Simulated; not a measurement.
Take ZnS in the wurtzite structure (space group P6_3mc, No. 186; a = 3.806 Å, c = 6.245 Å) as the base.

Perturbation: an isotropic linear strain of −2.62 %; the atoms relax in the strained cell.

Levels (PAW): r2SCAN (500 eV, without spin-orbit coupling); HSE06 (420 eV, no SOC).

The geometry is relaxed with r2SCAN.

| Property | Result |
|---|---|
| r2SCAN lowest conduction level above the VBM at special points | Γ 3.16 eV; M 3.94 eV; L 3.94 eV |

### Question
Predict the lowest conduction level above the VBM at special points from HSE06.

### Answer
The lowest conduction level above the VBM at special points changes from Γ 3.16 eV; M 3.94 eV; L 3.94 eV to Γ 3.83 eV; M 4.69 eV; L 4.68 eV.

Higher levels are single points at the geometry relaxed with the first level. The hybrid gap comes from the SCF mesh plus the semilocal run's edge points and a few special points and is an upper bound. No symmetry-breaking start was tried, so stability is untested.
